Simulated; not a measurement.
A structure of Si0.25Ge0.75 (zinc blende type, (110) cell of 16 atoms) strained to Si (held in plane at the lattice of Si; the alloy is one fixed pattern in a 16-atom cell, repeated, and so ordered) off equilibrium:

```yaml
crystal:
  lattice:
    - [7.73808, 0.00000, 0.00000]
    - [0.00000, 10.93470, 0.00000]
    - [0.00000, 0.00000, 4.13057]
  atoms:
    - { symbol: Ge, position: [0.00000, 0.00000, 0.00000] }
    - { symbol: Ge, position: [0.00000, 0.50000, 0.00000] }
    - { symbol: Ge, position: [0.50000, 0.00000, 0.00000] }
    - { symbol: Ge, position: [0.50000, 0.50000, 0.00000] }
    - { symbol: Ge, position: [0.25000, 0.12500, 0.00000] }
    - { symbol: Ge, position: [0.25000, 0.62500, 0.00000] }
    - { symbol: Ge, position: [0.75000, 0.12500, 0.00000] }
    - { symbol: Si, position: [0.75000, 0.62500, 0.00000] }
    - { symbol: Si, position: [0.25000, 0.25000, 0.50000] }
    - { symbol: Ge, position: [0.25000, 0.75000, 0.50000] }
    - { symbol: Si, position: [0.75000, 0.25000, 0.50000] }
    - { symbol: Ge, position: [0.75000, 0.75000, 0.50000] }
    - { symbol: Ge, position: [0.00000, 0.37500, 0.50000] }
    - { symbol: Ge, position: [0.00000, 0.87500, 0.50000] }
    - { symbol: Ge, position: [0.50000, 0.37500, 0.50000] }
    - { symbol: Si, position: [0.50000, 0.87500, 0.50000] }
```

Level of theory: PBE (plane waves to 420 eV, PAW). No spin–orbit coupling. Its k-point mesh 4×3×8, Fermi–Dirac width 0.01 eV.

Task: What forces act on the atoms (eV/Å, in the order given), and what is the pressure?

Result: 
```csv
atom,Fx,Fy,Fz
Ge1,-0.004,-0.705,0.000
Ge2,-0.457,-0.403,0.000
Ge3,0.001,-1.187,0.000
Ge4,0.456,-0.412,0.000
Ge5,-0.014,1.185,0.000
Ge6,0.019,0.731,0.000
Ge7,0.016,1.192,0.000
Si8,-0.017,0.531,0.000
Si9,0.004,-0.545,0.000
Ge10,0.457,-0.395,0.000
Si11,-0.005,-0.552,0.000
Ge12,-0.459,-0.877,0.000
Ge13,-0.015,0.083,0.000
Ge14,0.014,0.732,0.000
Ge15,0.016,0.093,0.000
Si16,-0.012,0.530,0.000
```

Pressure: 3.85 GPa.
